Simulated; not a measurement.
The starting structures come from a database of crystals and need not be the phases stable at ambient conditions.

 Where the default PAW files enter, the runs use the earlier of the program's two default sets.

Evanescent states of Al$_{2}$ZnSe$_{4}$ (Fd-3m, spinel, not sure to be the ambient phase, 14 atoms a cell, 21.1 Å³ an atom) along the normal of (111)

Calculation: PBEsol (plane waves, PAW).

No gap correction and no spin-orbit coupling.

Energies count from the valence-band top; κ is the least over a 6×6 mesh across the current.

```
E (eV)  κ (1/Å)  where
------  -------  -----
0.04      0.049      Γ
0.14      0.064      Γ
0.23      0.075      Γ
0.32      0.083      Γ
0.41          …      Γ
0.49          …      Γ
0.58          …      Γ
0.68          …      Γ
0.77          …      Γ
0.85          …      Γ
0.94          …      Γ
1.03          …      Γ
1.12      0.084      Γ
1.22      0.076      Γ
1.30      0.065      Γ
1.40      0.048      Γ
```

Task: What belongs in the gaps?

Result: 
- 0.41, κ (1/Å): 0.089
- 0.49, κ (1/Å): 0.093
- 0.58, κ (1/Å): 0.096
- 0.68, κ (1/Å): 0.097
- 0.77, κ (1/Å): 0.097
- 0.85, κ (1/Å): 0.096
- 0.94, κ (1/Å): 0.094
- 1.03, κ (1/Å): 0.090
